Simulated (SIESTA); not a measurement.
Input and output of a self-consistent single point for VCu₃S₄ (P-43m, 8 atoms in the cell) (SIESTA).

Method: GGA PBEsol, numerical atomic orbitals DZP, PseudoDojo PBEsol standard norm-conserving potentials (rewritten from UPF to PSML) run with SIESTA.

```
CELL_PARAMETERS angstrom
      5.36988     0.00000     0.00000
      0.00000     5.36988     0.00000
      0.00000     0.00000     5.36988
ATOMIC_POSITIONS crystal
  V  0.00000 0.00000 0.00000
  Cu 0.00000 0.50000 0.00000
  Cu 0.50000 0.00000 0.00000
  Cu 0.00000 0.00000 0.50000
  S  0.76292 0.23708 0.76292
  S  0.23708 0.23708 0.23708
  S  0.23708 0.76292 0.76292
  S  0.76292 0.76292 0.23708
```

Reference input (self-consistent single point, DFT, GGA PBEsol, numerical atomic orbitals DZP, PseudoDojo PBEsol standard norm-conserving potentials (rewritten from UPF to PSML)): XC.functional = GGA; XC.authors = PBEsol; potentials = PseudoDojo PBEsol standard; PAO.BasisSize = DZP; PAO.EnergyShift = 0.01 Ry; MeshCutoff = 300 Ry; kgrid.MonkhorstPack = 5 5 5; OccupationFunction = FD; ElectronicTemperature = 0.05 eV; MaxSCFIterations = 150; SCF.Mixer.Method = Pulay; SCF.Mixer.Weight = 0.1. This run's input differs from it in these lines:

```diff
@@ -35,5 +35,5 @@
 %block kgrid.MonkhorstPack
-    5   0   0  0.0
-    0   5   0  0.0
-    0   0   5  0.0
+    3   0   0  0.0
+    0   3   0  0.0
+    0   0   3  0.0
 %endblock kgrid.MonkhorstPack
```

Log, with long lists cut:

```
        iscf     Eharris(eV)        E_KS(eV)     FreeEng(eV)     dDmax    Ef(eV) dHmax(eV)
   scf:    1   -16574.673009   -17988.571042   -17988.647075  1.771162  1.420639 97.288599
   scf:    2   -18495.326324   -18630.540895   -18630.540895  2.181274 -1.803957 42.035965
   scf:    3   -18671.284130   -18653.089175   -18653.089175  0.204217 -2.337897 26.848111
   scf:    4   -18484.798733   -18622.079374   -18622.148925  0.818922 -3.907520 38.558710
   scf:    5   -18533.245931   -18643.087914   -18643.087914  0.945373 -2.450212 33.480777
   [... 8 lines left out ...]
   scf:   14   -18669.852650   -18669.852650   -18669.852650  0.000061 -3.648550  0.001530
   scf:   15   -18669.852651   -18669.852650   -18669.852651  0.000109 -3.648737  0.001432
   scf:   16   -18669.852650   -18669.852651   -18669.852651  0.000128 -3.648875  0.000910
   scf:   17   -18669.852651   -18669.852651   -18669.852651  0.000015 -3.648921  0.000583
SCF Convergence by DM+H criterion
max |DM_out - DM_in|         :     0.0000149436
max |H_out - H_in|      (eV) :     0.0005830041
SCF cycle converged after 17 iterations

Using DM_out to compute the final energy and forces

siesta: E_KS(eV) =           -18669.8527

siesta: E_KS - E_eggbox =    -18669.8527

siesta: Atomic forces (eV/Ang):
     1   -0.000000    0.000000   -0.000000
     2   -0.000000   -0.000000   -0.000000
     3    0.000000    0.000000   -0.000000
     4   -0.000000    0.000000   -0.000000
     5   -0.064199    0.064199   -0.064199
     6    0.064199    0.064199    0.064199
     7    0.064199   -0.064199   -0.064199
     8   -0.064199   -0.064199    0.064199
   Tot   -0.000000   -0.000000   -0.000000
   Max    0.064199
   Res    0.045395    sqrt( Sum f_i^2 / 3N )
   Max    0.064199    constrained

   [... lines left out ...]
siesta: FreeEng =    -18669.852651
   [... lines left out ...]
siesta:     0.013049   -0.000000   -0.000000
siesta:    -0.000000    0.013049   -0.000000
siesta:     0.000000    0.000000    0.013049

siesta: Cell volume =        154.843772 Ang**3

siesta: Pressure (static):
siesta:                Solid            Molecule  Units
siesta:          -0.00014212         -0.00011662  Ry/Bohr**3
siesta:          -0.01304905         -0.01070763  eV/Ang**3
siesta:         -20.90688488        -17.15551104  kBar
```

The run converged in 17 iterations. Against the reference run the free energy stays essentially unchanged (within 1 meV/atom), the pressure stays at -2.09 GPa, the largest force hardly changes (0.112 to 0.111 eV/Å) and the gap on the mesh goes from 1.221 to 1.501 eV.

The starting cell comes from a database of computed structures (which also holds hypothetical and non-ambient phases and stackings), without a prior relaxation at this level. Values carry the incompleteness of an atom-centred basis. Another mesh or the band path of this cell gives a smaller gap, so this value is not converged in the mesh.

Cost on one core of a shared machine: roughly 50 s.
